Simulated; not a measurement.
Consider the following.

```yaml
crystal:
  lattice:
    - [-0.01672, 2.92304, 2.95675]
    - [2.92304, -0.01672, 2.95675]
    - [2.90632, 2.90632, 0.00000]
  atoms:
    - { symbol: In, position: [0.99902, 0.99902, 0.00098] }
    - { symbol: P, position: [0.25098, 0.25098, 0.24902] }
```

The numbers are results of PBEsol with spin-orbit coupling, rigid bands (plane waves, PAW), not measurements. Condition of this run: uniaxial stress along [110] of 1 GPa (compression positive) (the target of the relaxation). How the cell was made: cell and atoms relaxed with PBEsol, then loaded as said.

Question: What conductivity effective mass do dilute electrons have at 300 K?

Answer: 0.057 (x), 0.057 (y), 0.061 (z) mₑ.

Question: Predict the hole conductivity mass (n e² τ/σ) at 300 K, by direction if it differs.

Answer: 0.35 (x), 0.35 (y), 0.55 (z) mₑ. The equal values along x and y don't mean that the xy plane is isotropic: holes are several times lighter along the stress axis [110] than at right angles to it in that plane.

Question: And the band gap?

Answer: 0.53 eV at this level; semilocal functionals usually fall short of the measured gap.

Rigid bands, one relaxation time for all states, no polarons.
